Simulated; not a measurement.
```
CELL_PARAMETERS angstrom
      0.00000     6.35672     6.36098
      6.35672     0.00000     6.36098
      6.35672     6.35672     0.00000
ATOMIC_POSITIONS crystal
  In 0.99683 0.99683 0.99513
  In 0.99683 0.99683 0.51120
  In 0.00925 0.50903 0.99086
  In 0.01120 0.49513 0.49683
  In 0.50903 0.00925 0.99086
  In 0.49513 0.01120 0.49683
  In 0.49086 0.49086 0.00903
  In 0.49086 0.49086 0.50925
  Sb 0.12544 0.12544 0.12456
  As 0.12500 0.12500 0.62500
  As 0.12429 0.62571 0.12571
  As 0.12429 0.62571 0.62429
  As 0.62571 0.12429 0.12571
  As 0.62571 0.12429 0.62429
  Sb 0.62500 0.62500 0.12500
  Sb 0.62456 0.62456 0.62544
```

The mixing enthalpy is taken against the end members in the zinc blende type, relaxed in the same cell and mesh.

These are PBE (plane waves to 420 eV, PAW) values and carry that method's errors. Scalar-relativistic, without spin–orbit coupling; with elements this heavy it can move edges by tenths of an eV. Its k-point mesh 4×4×4, Fermi–Dirac width 0.01 eV.

Q: Give the composition and order of this alloy cell, and its volume, bond lengths, mixing enthalpy and gap.

A: A 16-atom cell of In(As,Sb) started in the zinc blende structure, site fractions As 0.625, Sb 0.375, short-range order -0.24 in the first shell of the mixed sites (0 is random, a negative value favours unlike neighbours), space group I-4m2 at the end, an ordered arrangement that its symmetry holds.
```
Quantity                                                                                                Value
----------------------------------------------------------  -------------------------------------------------
volume per atom                                                                                      32.13 Å³
As–In bonds                                                      2.711 Å on average, from 2.693 to 2.726 (20)
In–Sb bonds                                                      2.826 Å on average, from 2.818 to 2.839 (12)
mixing enthalpy per site of the mixed sublattice                                                       43 meV
departure of the mean lattice parameter from Vegard's line  under 0.15 %, inside the noise of the relaxations
PBE gap over the mesh and listed points off it                                            closed or nearly so
```
